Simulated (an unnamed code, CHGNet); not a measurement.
ZrO2 (P4₂/nmc, No. 137; high-temperature phase): properties by level of theory

| level (code) | equilibrium lattice constant a (Å) | c axis length (Å) |
|---|---|---|
| CHGNet-r²SCAN | 3.607 | 5.225 |
| RPBE (unnamed code) | 3.645 | 5.373 |
| PBE-D4 (unnamed code) | 3.603 | 5.236 |
| PBE0 (unnamed code) | 3.589 | 5.201 |

The unnamed code's density-functional and Hartree–Fock values are scalar-relativistic unless marked +SOC, with PAW data made under PBE.

The unnamed code is a program for electronic structure.
